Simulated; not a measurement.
```xyz
72
Lattice="9.4459 0.0001 -0.0004 -4.7229 8.1800 0.0003 -0.0004 0.0002 10.1492" Properties=species:S:1:pos:R:3 pbc="T T T"
Ga     0.0149     1.8169    -0.0035
Al     0.0069     1.8110     5.0649
Ga    -1.5852     4.5375    -0.0051
Al    -1.5843     4.5421     5.0644
Al    -3.1559     7.2759     0.0020
Al    -3.1553     7.2745     5.0519
Al     3.1524     1.8166    -0.0015
Al     3.1488     1.8160     5.0499
Al     1.5828     4.5447    -0.0072
Al     1.5814     4.5477     5.0648
Ga     0.0047     7.2815     0.0059
Al     0.0038     7.2767     5.0504
Al     6.2782     1.8284     0.0019
Al     6.2896     1.8222     5.0516
Al     4.7256     4.5416    -0.0015
Al     4.7247     4.5456     5.0495
Ga     3.1527     7.2566     0.0073
Al     3.1516     7.2640     5.0505
Al     1.5854     0.8992     2.5388
Al     1.5804     0.9044     7.5893
Ga     0.0062     3.6403     2.5576
Al     0.0038     3.6372     7.5777
Al    -1.5841     6.3730     2.5505
Ga    -1.5782     6.3678     7.5821
Al     4.7221     0.9163     2.5375
Al     4.7227     0.9146     7.5881
Al     3.1560     3.6359     2.5229
Ga     3.1507     3.6346     7.6048
Al     1.5772     6.3616     2.5528
Al     1.5755     6.3610     7.5774
Al     7.8600     0.9068     2.5507
Ga     7.8649     0.9091     7.5823
Al     6.2827     3.6320     2.5383
Al     6.2892     3.6318     7.5891
Al     4.7297     6.3584     2.5367
Al     4.7270     6.3601     7.5879
N      0.0011     1.7725     1.9653
N      0.0431     1.8348     6.9770
N     -1.6146     4.5660     1.9647
N     -1.5812     4.4976     6.9764
N     -3.1507     7.2722     1.9240
N     -3.1932     7.2962     6.9585
N      3.1483     1.8148     1.9223
N      3.1484     1.7748     6.9637
N      1.6116     4.5713     1.9064
N      1.5434     4.5660     6.9685
N      0.0020     7.2717     1.9856
N      0.0410     7.2993     6.9654
N      6.2947     1.8192     1.9256
N      6.2529     1.8429     6.9580
N      4.7258     4.5470     1.9206
N      4.7594     4.5667     6.9633
N      3.1486     7.2689     1.9845
N      3.1528     7.2227     6.9655
N      1.5775     0.9082     4.4494
N      1.6195     0.8836     9.5087
N      0.0021     3.6368     4.5208
N      0.0392     3.6593     9.4939
N     -1.5774     6.3633     4.4699
N     -1.6121     6.3880     9.5447
N      4.7217     0.9132     4.4473
N      4.7220     0.9560     9.5097
N      3.1487     3.6356     4.4489
N      3.1507     3.6341     9.5862
N      1.5742     6.3582     4.4603
N      1.5734     6.3204     9.4884
N      7.8689     0.9109     4.4704
N      7.8282     0.9304     9.5485
N      6.2936     3.6348     4.4486
N      6.2525     3.6106     9.5067
N      4.7262     6.3594     4.4474
N      4.7645     6.3379     9.5113
```

The mixing enthalpy is taken against the end members in the wurtzite type, relaxed in the same cell and mesh.

The numbers are results of PBE (plane waves to 420 eV, PAW), not measurements. Scalar-relativistic, without spin–orbit coupling; PBE gaps are too small against experiment. Its k-point mesh 2×2×2, Fermi–Dirac width 0.01 eV.

Give the composition and order of this alloy cell, and its volume, bond lengths, mixing enthalpy and gap.

A 72-atom cell of (Al,Ga)N started in the wurtzite structure, site fractions Al 0.778, Ga 0.222, short-range order -0.02 in the first shell of the mixed sites (0 is random, a negative value favours unlike neighbours), space group P1 at the end.
- volume per atom = 10.89 Å³
- Al–N bonds = 1.908 Å on average, from 1.882 to 1.926 (112)
- Ga–N bonds = 1.963 Å on average, from 1.945 to 1.981 (32)
- mixing enthalpy per site of the mixed sublattice = 7 meV
- departure of the mean lattice parameter from Vegard's line = under 0.15 %, inside the noise of the relaxations
- PBE gap over the mesh and listed points off it = 3.42 eV
- gap bowing from this cell (PBE) = 0.5 eV
